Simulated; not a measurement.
Abridged output:

```
Relaxation: its limit of steps is 45 (relax.max_steps)
Pseudopotential: Zr, paw, valence charge 12
Pseudopotential: Sr, paw, valence charge 10
Crystal: 12 atoms, lattice volume = 657.415 Å³
Basis set: ecut = 420 eV, 12941 PW (Γ), exchange–correlation on 120×144×120 points (8 copies of the dense FFT grid, shifted against one another)
Bands: 74, of which v1, the nominal top of the filled ones, is band 61 counted from 1 (60 counted from 0)
Symmetry: 1 space group operations
k-points: 51 of 100 (time reversal used)
Functional: x = pbe(κ = 0.804, μ = 0.2195149727645171), c = pbe(β = 0.06672455060314922)
SCF iter   1: F=—  HF=-43167.376574 eV  |F-HF|=—  |Δ(HF+E_count)|=         —  Δρ=2.40e-3  dr2=2.39e-1  ethr=1.77e-3  ⟨swp⟩=14.6  Hψ=23725  notcnv=0
SCF iter   2: F=—  HF=-43167.381259 eV  |F-HF|=—  |Δ(HF+E_count)|=   4.69e-3  Δρ=1.15e-3  dr2=1.18e-2  ethr=1.96e-4  ⟨swp⟩=2.3  Hψ=4602  notcnv=0
SCF 1 converged in 9 iterations: F = -43167.382943 eV  dr2 = 7.94e-10
relax step   1: F+E_penalty+E_count = -43167.38294271 eV  Δ(F+E_penalty+E_count) = +0.000e0 eV  max|allowed force component| = 3.151e-1 eV/Å  Δτ_max = 0.0000 Å  (9 SCF iters, accepted)
Crystal: 12 atoms, lattice volume = 657.415 Å³
SCF iter   1: F=—  HF=-43167.604790 eV  |F-HF|=—  |Δ(HF+E_count)|=         —  Δρ=4.70e-3  dr2=1.32e0  ethr=1.20e-3  ⟨swp⟩=1.0  Hψ=13997  notcnv=0
SCF iter   2: F=—  HF=-43167.557803 eV  |F-HF|=—  |Δ(HF+E_count)|=   4.70e-2  Δρ=1.19e-3  dr2=1.03e-1  ethr=1.08e-3  ⟨swp⟩=1.0  Hψ=3774  notcnv=0
SCF 2 converged in 10 iterations: F = -43167.551061 eV  dr2 = 3.22e-10
relax step   2: F+E_penalty+E_count = -43167.55106078 eV  Δ(F+E_penalty+E_count) = -1.681e-1 eV  max|allowed force component| = 1.740e-1 eV/Å  Δτ_max = 0.1036 Å  (10 SCF iters, accepted)
Crystal: 12 atoms, lattice volume = 657.415 Å³
SCF iter   1: F=—  HF=-43167.716227 eV  |F-HF|=—  |Δ(HF+E_count)|=         —  Δρ=5.48e-3  dr2=1.78e0  ethr=1.58e-3  ⟨swp⟩=1.0  Hψ=14139  notcnv=0
SCF iter   2: F=—  HF=-43167.652624 eV  |F-HF|=—  |Δ(HF+E_count)|=   6.36e-2  Δρ=1.38e-3  dr2=1.22e-1  ethr=1.46e-3  ⟨swp⟩=1.1  Hψ=3777  notcnv=0
SCF 3 converged in 10 iterations: F = -43167.646267 eV  dr2 = 4.00e-10
relax step   3: F+E_penalty+E_count = -43167.64626717 eV  Δ(F+E_penalty+E_count) = -9.521e-2 eV  max|allowed force component| = 5.274e-2 eV/Å  Δτ_max = 0.1260 Å  (10 SCF iters, accepted)
Crystal: 12 atoms, lattice volume = 657.415 Å³
[...]
  atom   7  Sr     0.00567536     0.00435894    -0.00351221
  atom   8  Sr    -0.00257547     0.00117439    -0.00006627
  atom   9  Sr    -0.00043783    -0.00214855    -0.01029142
  atom  10  Sr    -0.00092743    -0.00621800     0.00851617
  atom  11  Sr     0.01800860     0.00966756     0.00433521
  atom  12  Sr    -0.00435442    -0.01418772    -0.00654927
--- Stress (GPa, compression-positive) ---
       -1.056539       0.068470      -0.068954
        0.068470      -1.055736       0.068659
       -0.068954       0.068659      -1.054996
  P = ⅓ Tr σ = -1.0558 GPa (-10.558 kbar)
--- Relaxed structure (4 steps of the walk, 4 accepted, 0 SCFs on fresh bases) ---
  atoms:
    - { symbol: Zr, position: [-0.0015097762425676222, 0.0003223793804540313, 0.00014348774255982838] }
    - { symbol: Sr, position: [0.9990197249574179, 0.00027455776190893344, 0.49993749174262897] }
    - { symbol: Sr, position: [0.15852270558889095, 0.31243160640332784, 0.1581635333444558] }
    - { symbol: Sr, position: [0.15800999776723626, 0.31220534496792596, 0.6822460123742193] }
    - { symbol: Sr, position: [0.33286467347747495, 0.6476599838611062, 0.3336479297881245] }
    - { symbol: Sr, position: [0.3164720683984478, 0.6881810809538618, 0.8414237311777998] }
    - { symbol: Sr, position: [0.4995311377918894, 1.0003102181570478, -0.0005866434026898237] }
    - { symbol: Sr, position: [0.49883767724471295, 0.00019987011302707858, 0.5000049553664081] }
    - { symbol: Sr, position: [0.6820610711515351, 0.31217462110514316, 0.15881611544548524] }
    - { symbol: Sr, position: [0.6657305749810438, 0.3523724197241709, 0.6670299385440916] }
    - { symbol: Sr, position: [0.8401570222867029, 0.6879986944841381, 0.3170247016838248] }
    - { symbol: Sr, position: [0.840871996797216, 0.688405494487889, 0.8411855123930921] }
```

Question: What was computed, and what are the main results?

Answer: Sr11Zr, 12 atoms in the cell, with PBE (PAW; 420 eV plane waves; without spin-orbit coupling). The last SCF converged to F = -43167.659162 eV, or -3597.3049 eV per atom, at a pressure of -1.06 GPa. The total energy compares only with runs of the same code, potentials and settings.

In so small a cell the defect repeats every few ångströms: this is an ordered compound, not a dilute defect. The final runs are not spin-polarised. The cell was made from Sr in the fcc (Cu type) structure (space group Fm-3m, No. 225) by this change: Zr on a Sr site. The defect cell is not spin-polarised.

Keys are those of the program.
